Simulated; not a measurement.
# Step by step: energy change on adding O to slab B from O2 (gas)

Subject: the energy change on adding O to slab B from O2 (gas). Reaction: cell B + 1/2 O2 (gas) → cell A. The sign is products less reactants.

A: a slab of AlNi (CsCl type, Pm-3m) cut along (110), 21 atoms, rectangular cell of 4.09 × 5.79 Å (23.7 Å²), symmetry Pmm2 within 0.02 Å, 9.4 Å thick under 16 Å of vacuum, in-plane vectors held at the crystal's; planes from bottom to top: Al2Ni2 × 5 | O, its two faces unlike (dipole correction applied); added, foreign or displaced atoms, above the top plane: O bound to 2 Al at 1.79 Å; against B it holds O more, on a cell with four atoms a plane. Spin state of A with PBE: no moments.

B: a slab of AlNi (CsCl type, Pm-3m) cut along (110), 20 atoms, rectangular cell of 4.09 × 5.79 Å (23.7 Å²), symmetry Pmmm within 0.02 Å, 8.3 Å thick under 16 Å of vacuum, in-plane vectors held at the crystal's; planes from bottom to top: Al2Ni2 × 5; all atoms within 0.5 Å of the crystal's sites, so no reconstruction; spin state with PBE: no moments.

Setting: static, neutral cells (PAW) whose structures rest at the PBE level. The program runs with its default PAW set. Larger cells are relaxed from a start prepared with the learned potential CHGNet till forces fall under 0.03 eV/Å, which some starts already meet. A dispersion term (D3(BJ), or D4 for r2SCAN) was computed beside these levels and is taken off wherever the name lacks it. Space groups of crystals are read within 0.01 Å. No Hubbard U is applied. Cell A has symmetry Pmm2 within 0.02 Å and got no random move, so less symmetric positions, which may lie lower, weren't tried.

Total energies of the cells in eV, at zero smearing width. They compare only within one column; the weights balance every element.

```tsv
cell	atoms	weight	PBE
A: AlNi(110) slab with O	21	+1	-64348.50919
B: AlNi(110) slab	20	−1	-63780.65822
O2 (gas)	2	−1/2	-1129.93688
```

PBE: (-64348.50919) − (-63780.65822) − 1/2 × (-1129.93688) = -2.883 eV.

What follows from the PBE value: Per mole of the reaction as written, -2.883 eV × 96.485 = -278.2 kJ.
